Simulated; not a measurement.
Consider CaS in the rock salt structure (space group Fm-3m, No. 225; a = 5.712 Å). Axes: x, y, z lie along the cube axes.

All numbers come from an electronic-structure code, PBE, PAW, cutoff 420 eV, spin-orbit coupling left out.

For the base:

The valley order is X along ⟨100⟩ 2.38 eV.

It is then changed as follows: uniaxial strain ε_zz = +1.50 %, all other strain components held at zero, atoms relaxed at fixed cell.

How does this affect the valley order?

The valley order (the lowest conduction-band minima on the path, energy above the VBM, named in the base's zone) changes from X along ⟨100⟩ 2.38 eV to X along [100] 2.41 eV; X along [001] 2.42 eV.

Predict the new energy relative to the base.

The energy rises by 1.9 meV/atom.

The levels and masses belong to the bands next to the band gap. No phonon test of stability was made.
